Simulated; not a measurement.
Base system: CuAu (space group P4/mmm, No. 123; relaxed with 0.1 eV smearing).

```yaml
crystal:
  lattice:
    - [2.86941, 0.00000, 0.00000]
    - [0.00000, 2.86941, 0.00000]
    - [0.00000, 0.00000, 3.64523]
  atoms:
    - { symbol: Cu, position: [0.00000, 0.00000, 0.00000] }
    - { symbol: Au, position: [0.50000, 0.50000, 0.50000] }
```

Cartesian axes are those of the cell as printed.

Level of theory: PBE, spin-orbit coupling left out.

Base values:

The shortest interatomic distance is 2.727 Å and the band gap is zero.

Perturbation: the cell is stretched by 1.50 % along z with no lateral relaxation, atoms relaxed at fixed cell.

Task: What happens to the shortest interatomic distance?

Result: The shortest interatomic distance increases by 0.0183 Å (2.727 Å → 2.746 Å).

Task: What does the calculation give for the stress after the change?

Result: The stress (xx, yy, zz, yz, xz, xy; compression positive) amounts to (-1.9, -1.9, -2.2, 0.0, 0.0, 0.0) GPa.

Task: Estimate the effect on the energy relative to the base.

Result: The energy increases by 1.6 meV/atom.

Task: Predict the new band gap.

Result: The band gap stays zero.

The cells carry an imposed strain or load. Whether these cells are dynamically stable was not tested. All final runs are without spin polarisation.
